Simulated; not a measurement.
**(Ba,Sr)TiO3: BaSrTi₂O₆**

A 20-atom cell of (Ba,Sr)TiO3 started in the tetragonal polar perovskite structure, site fractions Ba 0.500, Sr 0.500, short-range order 0.00 in the first shell of the mixed sites (0 is random, a negative value favours unlike neighbours), space group Amm2 at the end, an ordered arrangement that its symmetry holds.

Methods: PBE (plane waves to 420 eV, PAW); HSE06 (plane waves to 420 eV, PAW). Geometries and values that name no level are of the first. Scalar-relativistic, without spin–orbit coupling; the runs are not spin-polarised; PBE gaps are too small against experiment. Its k-point mesh 4×4×4, Fermi–Dirac width 0.01 eV. HSE06 ran on meshes of its own (3×3×3); its edges and gaps are taken over the mesh and over extra points off it, mostly where PBE has its edges.

The volume per atom is 12.86 Å³ and the O–Ti bonds is 2.012 Å on average, from 1.823 to 2.309 (24). The Ba–O bonds comes out as 2.850 Å on average, from 2.751 to 2.928 (24). The O–Sr bonds is 2.829 Å on average, from 2.673 to 3.060 (24) and the Ba–Ti bonds comes out as 3.472 Å on average, from 3.433 to 3.512 (16). The PBE gap over the mesh and listed points off it is 1.89 eV and the HSE06 gap (3×3×3 mesh) is 3.34 eV.

```
CELL_PARAMETERS angstrom
      3.94731     3.94740     4.12806
     -3.94731     3.94740    -4.12806
     -3.94731     3.94740     4.12806
ATOMIC_POSITIONS crystal
  Ti 0.49724 0.46203 0.53522
  Ti 0.50276 0.96754 0.03522
  Ti 0.99724 0.46203 0.03522
  Ti 0.00276 0.96754 0.53522
  Ba 0.00000 0.47529 0.52471
  Sr 0.00000 0.95995 0.04005
  Ba 0.50000 0.47529 0.02471
  Sr 0.50000 0.95995 0.54005
  O  0.25232 0.49152 0.76080
  O  0.24768 0.98687 0.26080
  O  0.75232 0.49152 0.26080
  O  0.74768 0.98687 0.76080
  O  0.25000 0.24315 0.50685
  O  0.25000 0.73517 0.01483
  O  0.75000 0.24315 0.00685
  O  0.75000 0.73517 0.51483
  O  0.48867 0.23281 0.75586
  O  0.51133 0.75547 0.25586
  O  0.98867 0.23281 0.25586
  O  0.01133 0.75547 0.75586
```
